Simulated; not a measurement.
The parent structure is HgSe in the zinc blende structure (space group F-43m, No. 216; a = 6.2600 Å). Axes: x, y, z lie along the cube axes.

The values are results of PBE (plane waves to 420 eV, PAW, without spin-orbit coupling), not measurements.

Strains are applied to the cell and any free atomic positions relax; under biaxial strain the out-of-plane vector relaxes too.

One change was made to it. Results:

The energy rises by 7.2 meV/atom; the volume per atom falls by 0.62 Å³ to 30.04 Å³; the pressure (mean of the normal stresses, compression positive) goes from zero to 0.8 GPa.

Q: What was done to the base?
(A) uniaxial strain ε_xx = −1.20 %
(B) biaxial strain −3.14 %, plane normal [001], relaxed out of plane
(C) uniaxial strain ε_yy = −0.91 %

A: B, biaxial strain −3.14 %, plane normal [001], relaxed out of plane. For comparison, the energy relative to the base in the other runs: uniaxial strain ε_yy = −0.91 % gives +0.4 meV/atom; uniaxial strain ε_xx = −1.20 % gives +0.7 meV/atom.

No phonon test of stability was made. All final runs are without spin polarisation. Gaps under 0.05 eV, about the width of the smearing, are given as zero.

The program is a first-principles code.
